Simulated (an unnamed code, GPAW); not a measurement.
An unnamed-code input for a self-consistent single point of LuB2Ru3 (P6/mmm, 6 atoms in the cell) (DFT, LDA (PW92), plane waves, PAW files made with PBE):

Unnamed-code input:
```yaml
# LuB2Ru3
crystal:
  lattice:
    - [5.330014, 0.000000, 0.000000]
    - [-2.665007, 4.615927, 0.000000]
    - [0.000000, 0.000000, 2.950378]
  atoms:
    - { symbol: Lu, position: [0.000000, 0.000000, 0.000000] }
    - { symbol: B, position: [0.666667, 0.333333, 0.000000] }
    - { symbol: B, position: [0.333333, 0.666667, 0.000000] }
    - { symbol: Ru, position: [0.500000, 0.000000, 0.500000] }
    - { symbol: Ru, position: [0.500000, 0.500000, 0.500000] }
    - { symbol: Ru, position: [0.000000, 0.500000, 0.500000] }
kpoints:
  mp_grid:
    grid: [6, 6, 9]
hamiltonian:
  xc: lda
  pseudopotentials:
    paw: { folder: ./paw }
    kind: paw
scf:
  occupations:
    method: gaussian
    width: 0.272 eV
output:
  forces: true
  eigenvalues: true
  stress: true
```

Translate this input to GPAW.

This is the input that was run; spellings and numerical settings could be chosen otherwise.

```python
from ase import Atoms
from ase.units import GPa
from gpaw import GPAW, PW

atoms = Atoms(['Lu', 'B', 'B', 'Ru', 'Ru', 'Ru'],
              cell=[[5.330014, 0.000000, 0.000000],
                    [-2.665007, 4.615927, 0.000000],
                    [0.000000, 0.000000, 2.950378]],
              scaled_positions=[[0.000000, 0.000000, 0.000000],
                                [0.666667, 0.333333, 0.000000],
                                [0.333333, 0.666667, 0.000000],
                                [0.500000, 0.000000, 0.500000],
                                [0.500000, 0.500000, 0.500000],
                                [0.000000, 0.500000, 0.500000]],
              pbc=True)

calc = GPAW(mode=PW(950),
            xc='LDA',
            kpts={'size': (6, 6, 9), 'gamma': True},
            occupations={'name': 'methfessel-paxton', 'width': 0.272, 'order': 0},
            nbands=-10,
            convergence={'density': 1e-05},
            symmetry={'symmorphic': False, 'tolerance': 0.0005},
            maxiter=100)

atoms.calc = calc

energy = atoms.get_potential_energy()
print('Energy (eV):', round(energy, 6))
forces = atoms.get_forces()
print('Forces (eV/Ang):')
print(forces.round(5))
stress = atoms.get_stress()
print('Stress (GPa, Voigt):', (stress / GPa).round(4))
```

Basis settings and potentials, where a program has them, do not carry over. This input uses DFT LDA (Perdew-Wang 92), plane waves, GPAW PAW datasets LDA (gpaw-data 1.0.1). LDA parametrisations can differ slightly between programs.

The starting cell comes from a database of computed structures (which also holds hypothetical and non-ambient phases and stackings), without a prior relaxation at this level. For this run, on top of that: lattice scaled by 0.98.
